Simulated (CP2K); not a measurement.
CP2K run on SiSnPt5 (P4/mmm, 7 atoms in the cell): self-consistent single point.

Level of theory: LDA (Pade form), GPW, DZVP-MOLOPT-SR-GTH basis, GTH-PADE potentials (GTH_POTENTIALS) (CP2K).

The change in words: lattice scaled by 0.98. Reference geometry:
```
CELL_PARAMETERS angstrom
      4.04672     0.00000     0.00000
      0.00000     4.04672     0.00000
      0.00000     0.00000     7.15583
ATOMIC_POSITIONS crystal
  Si 0.00000 0.00000 0.50000
  Sn 0.50000 0.50000 0.00000
  Pt 0.00000 0.50000 0.29555
  Pt 0.00000 0.50000 0.70445
  Pt 0.50000 0.00000 0.29555
  Pt 0.50000 0.00000 0.70445
  Pt 0.00000 0.00000 0.00000
```

Reference input (self-consistent single point, DFT LDA (Pade form), GPW, DZVP-MOLOPT-SR-GTH basis, GTH-PADE potentials (GTH_POTENTIALS)): CUTOFF = 500 Ry; REL_CUTOFF = 50 Ry; SMEAR/METHOD = FERMI_DIRAC; ELECTRONIC_TEMPERATURE = 580.23 K; KPOINTS/SCHEME = MONKHORST-PACK 5 5 3; XC_FUNCTIONAL = PADE; Si/BASIS_SET = DZVP-MOLOPT-SR-GTH; Si/POTENTIAL = GTH-PADE-q4; Sn/BASIS_SET = DZVP-MOLOPT-SR-GTH; Sn/POTENTIAL = GTH-PADE-q4; Pt/BASIS_SET = DZVP-MOLOPT-SR-GTH; Pt/POTENTIAL = GTH-PADE-q18. This run's input differs from it in these lines:

```diff
@@ -63,3 +63,3 @@
     &CELL
-      ABC 4.04671800 4.04671800 7.15583000
+      ABC 3.96578400 3.96578400 7.01271300
       ALPHA_BETA_GAMMA 90.00000000 90.00000000 90.00000000
```

Output, abridged:

```
 SCF WAVEFUNCTION OPTIMIZATION

  Step     Update method      Time    Convergence         Total energy    Change
     1 NoMix/Diag. 0.20E+00      -     1.06089987      -612.9535658764 -6.13E+02
     2 Broy./Diag. 0.20E+00      -     0.02531116      -615.6052293170 -2.65E+00
     3 Broy./Diag. 0.20E+00      -     0.07452755      -613.9201505001  1.69E+00
     4 Broy./Diag. 0.20E+00      -     0.00723603      -611.0014672475  2.92E+00
     5 Broy./Diag. 0.20E+00      -     0.01722926      -611.3918056606 -3.90E-01
     6 Broy./Diag. 0.20E+00      -     0.00624102      -611.5747742144 -1.83E-01
   [... 7 lines left out ...]
    14 Broy./Diag. 0.20E+00      -     0.00007750      -611.4443860901  2.63E-04
    15 Broy./Diag. 0.20E+00      -     0.00000438      -611.4442039173  1.82E-04
    16 Broy./Diag. 0.20E+00      -     0.00001155      -611.4442176555 -1.37E-05
    17 Broy./Diag. 0.20E+00      -     0.00000020      -611.4442171196  5.36E-07
  *** SCF run converged in    17 steps ***

  Overlap energy of the core charge distribution:               0.00000000184592
  Self energy of the core charge distribution:               -931.70547590506351
  Core Hamiltonian energy:                                    209.88923933674889
  Hartree energy:                                             171.12154563615277
  Exchange-correlation energy:                                -60.74912498105511
  Electronic entropic energy:                                  -0.00040120817019
  Fermi energy:                                                 0.49478094885377

  Total energy:                                              -611.44421711959114
  Total energy (extrapolated to T->0):                       -611.44401651550606

   [... lines left out ...]

 STRESS| Analytical stress tensor [bar]
 STRESS|                        x                   y                   z
 STRESS|      x       -2.41241787938E+05   4.61663151888E-05   9.45769999385E-06
 STRESS|      y        4.61663151888E-05  -2.41241787938E+05   9.46997622547E-06
 STRESS|      z        9.45769999385E-06   9.46997622547E-06  -1.97210777393E+05
 STRESS| 1/3 Trace                                            -2.26564784423E+05
```

The run converged in 17 iterations. Against the reference run the free energy drops by 162 meV/atom, the pressure goes from -29.56 to -22.66 GPa and the largest force goes from 0.447 to 0.458 eV/Å.

The starting cell comes from a database of computed structures (which also holds hypothetical and non-ambient phases and stackings), without a prior relaxation at this level. Its lattice was rescaled by a random factor within 2.5 % of one. For this run, on top of that: lattice scaled by 0.98. Spin polarisation is off. Values carry the incompleteness of an atom-centred basis. With a pressure of about -23 GPa the cell is away from its equilibrium volume at this level.

Cost on one core of a shared machine: roughly 40 s.
